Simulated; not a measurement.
Surface energy of the (211) surface of bcc K in its 1x1 cell, outermost plane spacing 2.16 Å in the ideal cut, worked from total energies, which count from the potentials' own zero.

The numbers are results of PBE (plane waves to 420 eV, PAW), not measurements.

Slab: 6 atoms, 10.8 Å thick at the start; k 8x5x1, smearing 0.1 eV, dipole-corrected; all atoms relaxed, moving by up to 0.58 Å, which took the whole thin slab, its middle included, out of the bcc stacking; held to the start's symmetry, so lower structures may exist; no spin, no spin-orbit, no U.

```json
[
 {"quantity": "slab, K6", "value": "-9226.2064 eV"},
 {"quantity": "bulk cell, K, on the slab's in-plane mesh", "value": "-1537.7824 eV"},
 {"quantity": "area of one face", "value": "34.144 Å²"}
]
```

Task: What surface energy follows, as the mean over the slab's two faces?

Result: the slab holds N = 6 bulk cells, so E(slab) − N·E(bulk) = 0.488 eV. Divided by 2A = 68.29 Å² this is 7.1 meV/Å², and with 1 eV/Å² = 16.02 J/m², γ = 0.11 J/m². As the slab keeps no bcc interior, this includes the energy of its restacking and isn't a converged value for a thick bcc crystal; the unrelaxed bcc cut gives 0.12 J/m².
